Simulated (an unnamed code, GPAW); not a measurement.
An unnamed-code input for a self-consistent single point of SnO (Cmc2_1, 8 atoms in the cell) (DFT, LDA (PW92), plane waves, PAW files made with PBE):

Unnamed-code input:
```yaml
# SnO
crystal:
  lattice:
    - [2.250903, -2.778397, 0.000000]
    - [2.250903, 2.778397, 0.000000]
    - [0.000000, 0.000000, 12.154142]
  atoms:
    - { symbol: Sn, position_ang: [2.250903, -2.623974, 12.152076] }
    - { symbol: Sn, position_ang: [2.250903, 2.623974, 6.075005] }
    - { symbol: Sn, position_ang: [2.250903, -0.686597, 9.367440] }
    - { symbol: Sn, position_ang: [2.250903, 0.686597, 3.290369] }
    - { symbol: O, position_ang: [2.250903, -0.515170, 11.539750] }
    - { symbol: O, position_ang: [2.250903, 0.515170, 5.462679] }
    - { symbol: O, position_ang: [2.250903, 2.752002, 9.985114] }
    - { symbol: O, position_ang: [2.250903, -2.752002, 3.908043] }
kpoints:
  mp_grid: { grid: [4, 4, 2] }
hamiltonian:
  xc: lda
  pseudopotentials: { paw: { folder: ./paw }, kind: paw }
scf:
  occupations: { method: fixed }
output:
  forces: true
  eigenvalues: true
  stress: true
```

Give the GPAW input for the same structure, mesh, smearing and functional.

One input that does it (others would too):

```python
from ase import Atoms
from ase.units import GPa
from gpaw import GPAW, PW, FermiDirac

atoms = Atoms(['Sn', 'Sn', 'Sn', 'Sn', 'O', 'O', 'O', 'O'],
              cell=[[2.250903, -2.778397, 0.000000],
                    [2.250903, 2.778397, 0.000000],
                    [0.000000, 0.000000, 12.154142]],
              positions=[[2.250903, -2.623974, 12.152076],
                         [2.250903, 2.623974, 6.075005],
                         [2.250903, -0.686597, 9.367440],
                         [2.250903, 0.686597, 3.290369],
                         [2.250903, -0.515170, 11.539750],
                         [2.250903, 0.515170, 5.462679],
                         [2.250903, 2.752002, 9.985114],
                         [2.250903, -2.752002, 3.908043]],
              pbc=True)

calc = GPAW(mode=PW(900),
            xc='LDA',
            kpts={'size': (4, 4, 2), 'gamma': True},
            occupations=FermiDirac(0.0),
            nbands=-8,
            convergence={'bands': -6},
            symmetry={'symmorphic': False, 'tolerance': 0.0005},
            maxiter=150,
            txt='-')

atoms.calc = calc

energy = atoms.get_potential_energy()
print('Energy (eV):', round(energy, 6))
forces = atoms.get_forces()
print('Forces (eV/Ang):')
print(forces.round(5))
stress = atoms.get_stress()
print('Stress (GPa, Voigt):', (stress / GPa).round(4))
```

Basis, cutoffs, solver keys and any potentials are the target program's own. This input uses DFT LDA (Perdew-Wang 92), plane waves, GPAW PAW datasets LDA (gpaw-data 1.0.1). LDA parametrisations can differ slightly between programs.

The starting cell comes from a database of computed structures (which also holds hypothetical and non-ambient phases and stackings), without a prior relaxation at this level. Its lattice was rescaled by a random factor within 2.5 % of one.
